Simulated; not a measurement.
Convergence series on VCu3Se4 (P-43m, 8 atoms in the cell)

```
CELL_PARAMETERS angstrom
      5.52890     0.00000     0.00000
      0.00000     5.52890     0.00000
      0.00000     0.00000     5.52890
ATOMIC_POSITIONS crystal
  V  0.00000 0.00000 0.00000
  Cu 0.00000 0.50000 0.00000
  Cu 0.50000 0.00000 0.00000
  Cu 0.00000 0.00000 0.50000
  Se 0.24334 0.24334 0.24334
  Se 0.24334 0.75666 0.75666
  Se 0.75666 0.75666 0.24334
  Se 0.75666 0.24334 0.75666
```

Method of the run: HSE06, default PAW files made with PBE (plane waves).

The starting cell comes from a database of computed structures (which also holds hypothetical and non-ambient phases and stackings), without a prior relaxation at this level. Its lattice was rescaled by a random factor within 2.5 % of one. The program's pressure includes its estimate of the finite-basis (Pulay) stress.

Held fixed: basis.ecutwfc = 420 eV; hamiltonian.xc = hse06; hamiltonian.pseudopotentials = {kind: paw} (the program's default PAW files); scf.occupations.method = fixed.

ΔF is the free energy per atom less that of the last row (4 4 4).

```csv
kpoints.mp_grid.grid,ΔF (meV/atom),pressure (GPa),largest force (eV/Å),gap on the mesh (eV),k-points,iterations
1 1 1,240.6,3.93,1.328,3.485,1,31
2 2 2,11.2,2.78,0.044,1.755,4,30
3 3 3,-0.18,2.56,0.068,2.301,4,30
4 4 4,0.00,2.56,0.065,1.746,10,31
```

Energy within 2 meV/atom of the last row: from kpoints.mp_grid.grid = 3 3 3 on; the one before it is off by 11 meV/atom. Only the last setting checks this, so the series should go further.

Gap on the mesh within 0.01 eV of the last row: 2 2 2 as well as the last setting, while 3 3 3 between them differs by 0.55 eV. The meshes hold Γ, and only the even ones also hold the zone-boundary points (X, M, R). The odd ones miss band edges there and give too large a gap, so the gap does not converge steadily with the mesh.

Gaps are taken between levels on the mesh.

Keys are those of the program.
